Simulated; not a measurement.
Start from FeS2 (space group Pnnm, No. 58; a = 4.431 Å, b = 5.401 Å, c = 3.379 Å; non-magnetic).

Calculations: r2SCAN, without spin-orbit coupling.

For the base:

Shortest interatomic distance: 2.216 Å
Smallest direct gap: 1.66 eV

The change: hydrostatic tension (pressure −2 GPa).

What happens to the shortest interatomic distance?

The shortest interatomic distance grows by 0.0092 Å, from 2.216 Å to 2.226 Å.

What does the calculation give for the smallest direct gap after the change?

The smallest direct gap falls by 0.02 eV (1.66 eV → 1.64 eV).

Load acts through the strain it causes; cell and atoms are relaxed under it. Whether these cells are dynamically stable was not tested. Seeded moments were not kept for the base. All final runs are without spin polarisation.
